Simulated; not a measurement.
A 32-atom cell of (Al,Ga)P started in the zinc blende structure, site fractions Al 0.750, Ga 0.250, short-range order -0.06 in the first shell of the mixed sites (0 is random, a negative value favours unlike neighbours), space group P1 at the end. The mixed sublattice has 16 sites.

The mixing enthalpy is taken against the end members in the zinc blende type, relaxed in the same cell and mesh.

Calculation: PBE (plane waves to 420 eV, PAW). No spin–orbit coupling; PBE gaps are too small against experiment. Its k-point mesh 3×3×3, Fermi–Dirac width 0.01 eV.

| cell | energy at zero smearing (eV) |
|---|---|
| AlP | -20711.106 |
| GaP | -72632.950 |
| Al3GaP4 | -33691.510 |

Task: Work out the mixing enthalpy per mixed site and the interaction parameter Ω of a regular solution.

Result: With x = 4/16 of the second end member, ΔH = [-33691.510 − 12/16 × (-20711.106) − 4/16 × (-72632.950)] / 16 = 4 meV against the separate end members. Ω = ΔH / x(1 − x) = 19 meV, which puts the top of the miscibility gap of this model at Ω / 2k = 110 K.
